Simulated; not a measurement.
## Ni in the hcp (Mg type) structure (space group P6_3/mmc, No. 194; ferromagnetic)

```xyz
2
Lattice="2.4471 0.0000 0.0000 -1.2235 2.1192 0.0000 0.0000 0.0000 4.0179" Properties=species:S:1:pos:R:3 pbc="T T T"
Ni     0.0000     1.4128     1.0045
Ni     1.2235     0.7064     3.0134
```

Method: PBEsol (plane waves to 420 eV, PAW, no SOC), earlier PAW set. k-mesh 22×22×12 (Γ-centred); smearing 0.05 eV (Fermi–Dirac).

- Volume per atom: 10.42 Å³
- Density: 9.36 g/cm³
- Band gap: zero
- Magnetic state: ferromagnetic
- Total energy: -5804.952 eV/atom (σ→0; compares only within this code and set-up)

The magnetic state is the one reached from the starting moments; the real material's order can differ, and small cells can't hold many antiferromagnetic ones. Whether these cells are dynamically stable was not tested. This is not the structure that Ni has at room temperature and ambient pressure.

The program is a quantum-chemistry and plane-wave code.
